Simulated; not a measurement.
# BN, element substitutions

The reference is BN in the h-BN type structure (space group P6_3/mmc, No. 194).

Space group P6₃/mmc (No. 194); a = 2.500 Å, b = 2.500 Å, c = 6.412 Å, α = 90.00°, β = 90.00°, γ = 120.00°

```csv
atom,site,symmetry,x,y,z
B,2c,-6m2,0.3333,0.6667,0.2500
N,2d,-6m2,0.6667,0.3333,0.2500
```

Each row replaces one element on all its sites; cell and atoms are relaxed.

Computed with PBEsol-D3(BJ), PAW, 420 eV (spin-orbit coupling left out).

```tsv
change	band gap	lattice parameter a
base	4.08 eV	2.500 Å
B → Al	3.47 eV	3.284 Å
N → Bi	zero	4.158 Å
B → Ru	zero	3.218 Å
B → P	zero	3.165 Å
```

With Bi present, leaving out spin-orbit coupling can shift gaps and masses markedly. A substituted structure can be a hypothetical phase: it was relaxed in the symmetry of its start and not tested for stability. Run without spin polarisation: RuN. The program warned that a D3 coordination switch lies within reach, so dispersion energies are less smooth here.
